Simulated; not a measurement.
Abridged output:

```
Pseudopotential: Zr, paw, valence charge 12
Pseudopotential: Pb, paw, valence charge 14
Pseudopotential: O, paw, valence charge 6
Crystal: 5 atoms, lattice volume = 71.421 Å³
Basis set: ecut = 500 eV, 1827 PW (Γ), exchange–correlation on 128×128×128 points (64 copies of the dense FFT grid, shifted against one another)
Bands: 27, of which v1, the nominal top of the filled ones, is band 22 counted from 1 (21 counted from 0)
Symmetry: 2 space group operations
k-points: 260 of 512
Functional: x = r2scan, c = r2scan; τ floored in thin density (d = 2e-4 eV/Å³)
SCF iter   1: F=—  HF=-17827.044610 eV  |F-HF|=—  |Δ(HF+E_count)|=         —  Δρ=1.16e-2  dr2=1.12e-1  dr2_τ=2.27e-1  ethr=1.77e-3  ⟨swp⟩=6.4  Hψ=30655  notcnv=0
SCF iter   2: F=—  HF=-17827.100088 eV  |F-HF|=—  |Δ(HF+E_count)|=   5.55e-2  Δρ=5.51e-3  dr2=9.49e-3  dr2_τ=3.96e-3  ethr=2.54e-4  ⟨swp⟩=2.2  Hψ=14496  notcnv=0  defer=260
SCF 1 converged in 9 iterations: F = -17827.099259 eV  dr2 = 2.09e-10
SCF converged after 9 iterations
Free energy (F): -17827.099259 eV
Internal energy: -17827.099259 eV  (E = F + TS)
E sigma→0 (E₀):  -17827.099259 eV
Fermi energy:    10.876700 eV
--- Forces (eV/Å), atoms counted from 1 ---
  atom   1  Zr     0.00000000     0.00000000     0.00000000
  atom   2  Pb     0.00000000     0.00000000     0.00000000
  atom   3  O      0.00000000     0.00000000     0.00000000
  atom   4  O      0.00000000     0.00000000     0.00000000
  atom   5  O      0.00000000     0.00000000     0.00000000
--- Stress (GPa, compression-positive) ---
        2.282964      -0.244851      -0.196270
       -0.244851       1.078390       0.336954
       -0.196270       0.336954       0.637751
  P = ⅓ Tr σ = 1.3330 GPa (13.330 kbar)
```

What was computed, and what are the main results?

PbZrO3, 5 atoms in the cell, with r2SCAN, PAW, 500 eV (no spin-orbit coupling). The last SCF converged to F = -17827.099259 eV, or -3565.4199 eV per atom, at a pressure of 1.33 GPa. The total energy compares only with runs of the same code, potentials and settings.

Single points use the geometry relaxed with PBEsol. Spin-orbit coupling, missing from the scalar runs, can matter with Pb. The cells carry an imposed strain or load. No phonon test of stability was made. The cell was made from PbZrO3 in the cubic perovskite structure (space group Pm-3m, No. 221; a cell from a computed database, its experimental status unchecked) by this change: strain tensor (xx, yy, zz, yz, xz, xy) = (−0.21, +0.29, +0.48, −0.24, +0.14, +0.18) %. Many cubic perovskites are stable only at high temperature; tilts and polar distortions were not tested.
